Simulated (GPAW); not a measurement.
**σxx against uniaxial strain in zinc-blende BN (space group 216): C11 (GPAW, LDA)**

```
BN
1.0
    0.00000     1.79058     1.79058
    1.76372     0.00000     1.79058
    1.76372     1.79058     0.00000
B N
1 1
Direct
  0.00000   0.00000   0.00000
  0.75000   0.75000   0.75000
```

Level of theory: LDA (Perdew-Wang 92), GPAW PAW datasets LDA (gpaw-data 1.0.1) (plane waves; GPAW). Settings: mode = pw; ecut = 1040 eV; xc = LDA; kpts = 18 18 18; mesh shift (steps) = 0 0 0; occupations.name = fermi-dirac; occupations.width = 0.01 eV; nbands = -4; convergence.density = 1e-06 e/electron; convergence.energy = 1e-06 eV/electron; convergence.bands = -2; symmetry.symmorphic = false; symmetry.tolerance = 0.0005; maxiter = 150. The cell above is the first row's. The rows stretch one cube axis (x) by the strain ε and hold the other two. Stress is positive in tension. In all rows fractional positions and the k mesh are held.

| ε (%) | σxx (GPa) |
|---|---|
| -1.5 | -12.43 |
| -1.0 | -8.19 |
| -0.5 | -3.99 |
| 0.0 | 0.16 |
| 0.5 | 4.26 |
| 1.0 | 8.32 |
| 1.5 | 12.33 |
| 2.0 | ? |

The 7 complete rows are fitted with a parabola, σxx against ε. Least squares gives σxx = 0.159 + 8.2536·ε - 0.0929·ε². Residuals (row less fit): 0.000, -0.002, 0.001, 0.001, -0.003, 0.000, 0.000; standard error 0.002 (degrees of freedom: 4). The slope at ε = 0, 8.2536 GPa per cent, gives C11 ≈ 100 × 8.2536 = 825 GPa, for the static lattice.

What does the fit predict for σxx at ε = 2.0, and how far is the calculated value from it?

σxx = 0.159 + 8.2536 × 2.0 - 0.0929 × 2.0² = 16.295 GPa. The calculation gives 16.30 GPa, 0.005 GPa above the prediction (under 0.05 % of the range of σxx in the table). The row lies outside the fitted rows, so this is an extrapolation.

Carrying the step between the two nearest rows on in a straight line would have given 16.34, off by 0.04; series whose last step already gives the withheld value aren't shown. The reference cell has the volume at which an earlier scan in this program and functional put its minimum by a fit. The runs keep the symmetry of the cell, so they don't test it for distortions. The unstrained cell stands at a pressure of -0.16 GPa, and the constants belong to that pressure. By symmetry this strain leaves no force on the atoms; the largest in the rows is 0.000 eV/Å. Cutoffs and mesh are single choices, not tested for convergence of this quantity. Series with a scatter that would blur these digits, or in which a gap closes, are not shown. Strain series were run only where this level's volume lies within 10 % of a first guess from the measured size.
